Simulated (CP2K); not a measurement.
## Worked example: self-consistent single point of TaN (Fm-3m, 2 atoms in the cell) in CP2K

Level of theory: PBE, GPW, DZVP-MOLOPT-SR-GTH basis, GTH-PBE potentials (GTH_POTENTIALS) (CP2K 2026.2).

This input was run:

```
&GLOBAL
  PROJECT run
  RUN_TYPE ENERGY_FORCE
  PRINT_LEVEL MEDIUM
&END GLOBAL
&FORCE_EVAL
  METHOD Quickstep
  STRESS_TENSOR ANALYTICAL
  &DFT
    BASIS_SET_FILE_NAME BASIS_MOLOPT
    POTENTIAL_FILE_NAME GTH_POTENTIALS
    &QS
      METHOD GPW
      EPS_DEFAULT 1E-11
    &END QS
    &MGRID
      CUTOFF 500
      REL_CUTOFF 40
      NGRIDS 5
    &END MGRID
    &SCF
      SCF_GUESS ATOMIC
      EPS_SCF 1E-7
      MAX_SCF 100
      ADDED_MOS 4
      &DIAGONALIZATION
        ALGORITHM STANDARD
      &END DIAGONALIZATION
      &MIXING
        METHOD BROYDEN_MIXING
        ALPHA 0.2
        NBUFFER 10
        BETA 1
      &END MIXING
      &SMEAR ON
        METHOD GAUSSIAN
        SIGMA [eV] 0.2
      &END SMEAR
    &END SCF
    &KPOINTS
      SCHEME MONKHORST-PACK 9 9 9
    &END KPOINTS
    &XC
      &XC_FUNCTIONAL PBE
      &END XC_FUNCTIONAL
    &END XC
    &PRINT
      &MO
        EIGENVALUES T
        OCCUPATION_NUMBERS T
        NDIGITS 8
        FILENAME mo
        &EACH
          QS_SCF 0
        &END EACH
        ADD_LAST NUMERIC
      &END MO
      &MULLIKEN ON
      &END MULLIKEN
    &END PRINT
  &END DFT
  &SUBSYS
    &CELL
      A 3.12728600 0.00000000 0.00000000
      B 1.56364300 2.70830900 0.00000000
      C 1.56364300 0.90277000 2.55341800
      PERIODIC XYZ
    &END CELL
    &COORD
      SCALED
      Ta       0.50000000     0.50000000     0.50000000
      N        0.00000000     0.00000000     0.00000000
    &END COORD
    &KIND Ta
      BASIS_SET DZVP-MOLOPT-SR-GTH
      POTENTIAL GTH-PBE-q13
    &END KIND
    &KIND N
      BASIS_SET DZVP-MOLOPT-SR-GTH
      POTENTIAL GTH-PBE-q5
    &END KIND
  &END SUBSYS
  &PRINT
    &FORCES ON
    &END FORCES
    &STRESS_TENSOR ON
    &END STRESS_TENSOR
  &END PRINT
&END FORCE_EVAL
```

Output, abridged:

```
 GLOBAL| Method name                                                        CP2K
 GLOBAL| Project name                                                        run
 GLOBAL| Run type                                                   ENERGY_FORCE

 CELL| Volume [angstrom^3]:                                            21.626574
 CELL| Vector a [angstrom]:       3.127     0.000     0.000   |a| =     3.127286
 CELL| Vector b [angstrom]:       1.564     2.708     0.000   |b| =     3.127286
 CELL| Vector c [angstrom]:       1.564     0.903     2.553   |c| =     3.127286
 CELL| Angle (b,c), alpha [degree]:                                    59.999992
 CELL| Angle (a,c), beta  [degree]:                                    59.999998
 CELL| Angle (a,b), gamma [degree]:                                    59.999999
 CELL| Numerically orthorhombic:                                              NO
 CELL| Periodicity                                                           XYZ

 DFT| Spin restricted Kohn-Sham (RKS) calculation                            RKS
 DFT| Multiplicity                                                             1
 DFT| Number of spin states                                                    1
 DFT| Charge                                                                   0
 DFT| XC density smoothing                                                  NONE
 DFT| XC derivatives                                                          PW

 QS| Method:                                                                 GPW
 QS| Density plane wave grid type                        NON-SPHERICAL FULLSPACE
 QS| Number of grid levels:                                                    5
 QS| Density cutoff [a.u.]:                                                250.0
 QS| Multi grid cutoff [a.u.]: 1) grid level                               250.0
   [... lines left out ...]
 BRILLOUIN| Wavefunction type                                            COMPLEX
 BRILLOUIN| List of Kpoints [2 Pi/Bohr]                                      365
 BRILLOUIN| Number           Weight            X              Y              Z
 BRILLOUIN|     1           0.00274       -0.44444       -0.44444       -0.44444
 BRILLOUIN|     2           0.00274       -0.44444       -0.44444       -0.33333
 BRILLOUIN|     3           0.00274       -0.44444       -0.44444       -0.22222
   [... 362 lines left out ...]
 *******************************************************************************

 Extrapolation method: initial_guess

 Re-scaling the density matrix to get the right number of electrons
                  # Electrons              Trace(P)               Scaling factor
                           18                18.000                        1.000

 Number of electrons:                                                         18
 Number of occupied orbitals:                                                  9
 Number of molecular orbitals:                                                13

 Number of orbital functions:                                                 39
 Number of independent orbital functions:                                     39
 SCF WAVEFUNCTION OPTIMIZATION

  Step     Update method      Time    Convergence         Total energy    Change
     1 NoMix/Diag. 0.20E+00      -     1.47255934       -68.8797808615 -6.89E+01
     2 Broy./Diag. 0.20E+00      -     0.15276700       -67.8016327581  1.08E+00
     3 Broy./Diag. 0.20E+00      -     0.20231343       -68.2192536357 -4.18E-01
     4 Broy./Diag. 0.20E+00      -     0.03909651       -68.4226693882 -2.03E-01
     5 Broy./Diag. 0.20E+00      -     0.02016043       -68.2247426589  1.98E-01
     6 Broy./Diag. 0.20E+00      -     0.00227299       -68.2326887794 -7.95E-03
     7 Broy./Diag. 0.20E+00      -     0.00406562       -68.2468644441 -1.42E-02
   [... 2 lines left out ...]
    10 Broy./Diag. 0.20E+00      -     0.00000830       -68.2543128993  7.47E-05
    11 Broy./Diag. 0.20E+00      -     0.00000806       -68.2542968484  1.61E-05
    12 Broy./Diag. 0.20E+00      -     0.00000038       -68.2542994882 -2.64E-06
    13 Broy./Diag. 0.20E+00      -     0.00000026       -68.2542999651 -4.77E-07
    14 Broy./Diag. 0.20E+00      -     0.00000003       -68.2543000487 -8.36E-08
  *** SCF run converged in    14 steps ***

  Electronic density on regular grids:        -18.0000000000        0.0000000000
  Core density on regular grids:               17.9999999998       -0.0000000002
  Total charge density on r-space grids:       -0.0000000002
  Total charge density g-space grids:          -0.0000000002

  Overlap energy of the core charge distribution:               0.00000000136629
  Self energy of the core charge distribution:               -111.53065485753706
  Core Hamiltonian energy:                                     25.94180660941884
  Hartree energy:                                              26.80396197380456
  Exchange-correlation energy:                                 -9.46874530420727
  Smearing free energy correction:                             -0.00066847156635
  Fermi energy:                                                 0.59185852193109

  Total energy:                                               -68.25430004872005
  Total energy (extrapolated to sigma->0):                    -68.25396581293688

                     Mulliken Population Analysis

 #  Atom  Element  Kind  Atomic population                           Net charge
       1     Ta       1         12.462648                              0.537352
       2     N        2          5.537352                             -0.537352
 # Total charge                             18.000000                  0.000000

 ENERGY| Total FORCE_EVAL ( QS ) energy [hartree]            -68.254300079414250

 FORCES| Atomic forces [hartree/bohr]
 FORCES|   Atom     x               y               z               |f|
 FORCES|      1 -9.15191538E-13  9.48161895E-15 -7.78772482E-14   9.18547940E-13
 FORCES|      2 -6.18707724E-15 -4.14952995E-15 -6.67071656E-15   9.99984915E-15
 FORCES| Sum    -9.21378615E-13  5.33208900E-15 -8.45479648E-14
 FORCES| Total atomic force                                       9.25265012E-13

 STRESS| Analytical stress tensor [bar]
 STRESS|                        x                   y                   z
 STRESS|      x       -6.20233830556E+04   7.63916530216E+00   5.40170509287E+00
 STRESS|      y        7.63916530216E+00  -6.20323871300E+04   2.84199051440E+00
 STRESS|      z        5.40170509287E+00   2.84199051440E+00  -6.20342090711E+04
 STRESS| 1/3 Trace                                            -6.20299930856E+04
```

The run converged in 14 iterations.

The starting cell comes from a database of computed structures (which also holds hypothetical and non-ambient phases and stackings), without a prior relaxation at this level. Spin polarisation is off. Values carry the incompleteness of an atom-centred basis. With a pressure of about -6 GPa the cell is away from its equilibrium volume at this level.

Cost on one core of a shared machine: roughly 70 s.
